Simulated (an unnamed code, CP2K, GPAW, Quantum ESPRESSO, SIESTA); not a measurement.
**ScAu4 (I4/m, 5 atoms in the cell) computed with different codes at matched settings**

Self-consistent single point.

```yaml
crystal:
  lattice:
    - [-3.30473, 3.30473, 2.03300]
    - [3.30473, -3.30473, 2.03300]
    - [3.30473, 3.30473, -2.03300]
  atoms:
    - { symbol: Sc, position: [0.00000, 0.00000, 0.00000] }
    - { symbol: Au, position: [0.79718, 0.60235, 0.39953] }
    - { symbol: Au, position: [0.20282, 0.39765, 0.60047] }
    - { symbol: Au, position: [0.60235, 0.20282, 0.80517] }
    - { symbol: Au, position: [0.39765, 0.79718, 0.19483] }
```

Shared settings, as the unnamed code writes them: kpoints.mp_grid.grid = 6 6 6; scf.occupations.method = fermi_dirac; scf.occupations.width = 0.0073 Ry. Potentials and cutoffs stand in the table.

| code | model | pressure (GPa) | largest force (eV/Å) | cutoff |
|---|---|---|---|---|
| Quantum ESPRESSO | LDA (PZ), GBRV 1.5 ultrasoft (LDA) pseudopotentials | -8.92 | 0.010 | 50 Ry |
| SIESTA | LDA PW92, numerical atomic orbitals TZP, PseudoDojo LDA standard norm-conserving potentials (rewritten from UPF to PSML) | -12.13 | 0.078 | grid 350 Ry |
| CP2K | LDA (Pade form), GPW, TZVP-MOLOPT-SR-GTH basis, GTH-PADE potentials (GTH_POTENTIALS) | -4.94 | 0.042 | grid 600 Ry |
| GPAW | LDA (Perdew-Wang 92), GPAW PAW datasets LDA (gpaw-data 1.0.1) | -7.04 | 0.027 | 850 eV |
| unnamed code | LDA (PW92), PAW files made with PBE | -8.63 | 0.011 | default |

On the unnamed code's run: spin-orbit coupling is off.

The spread over the programs that give each value: pressure within 7.19 GPa; largest force within 0.068 eV/Å.

SIESTA and CP2K use small atom-centred bases, whose incompleteness enters pressures, forces and empty levels differently from a plane-wave cutoff. The unnamed code's pressure is given at a fixed set of plane waves, as the other plane-wave codes print theirs; with its correction for the finite basis it is -8.60 GPa. The same LDA comes in different parametrisations, which differ slightly. In the pressure, SIESTA (by 3.50), CP2K (by 3.69) and GPAW (by 1.59) lie more than 1 GPa from the median of the plane-wave programs. SIESTA also gives the largest force of the five, 0.078 eV/Å.

The starting cell comes from a database of computed structures (which also holds hypothetical and non-ambient phases and stackings), without a prior relaxation at this level.

Left out of this page: FLEUR (with a known weakness of the program).

Keys are those of the unnamed code.
